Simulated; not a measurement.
Mn on the Mg site (Mn_Mg) in rock-salt MgO: one set of geometries, relaxed with PBE, evaluated (PAW, plane waves to 420 eV, 500 eV under r2SCAN) with PBE, r2SCAN.

Set-up: 64-site cell; 2×2×2 shifted k-points; start: the Mg site; charged states image-corrected; no Hubbard U; not converged in cell size.

| quantity | PBE | r2SCAN |
|---|---|---|
| host gap (eV) | 4.46 | (withheld) |
| ε(+1/0) above the VBM (eV) | 2.08 | (withheld) |
| largest moment on one atom at charge +1 (μB) | 3.22 | (withheld) |
| neutral formation energy against hcp Mg, fcc-type Mn, layered antiferromagnet (eV) | 3.05 | (withheld) |
| largest moment on one atom at charge 0 (μB) | 4.09 | (withheld) |

Question: Given the lower rungs, what does r2SCAN give?

Answer: 
- host gap (eV), r2SCAN: 5.34
- ε(+1/0) above the VBM (eV), r2SCAN: 2.07
- largest moment on one atom at charge +1 (μB), r2SCAN: 3.33
- neutral formation energy against hcp Mg, fcc-type Mn, layered antiferromagnet (eV), r2SCAN: 2.33
- largest moment on one atom at charge 0 (μB), r2SCAN: 4.18

The program is a code for electronic structure.
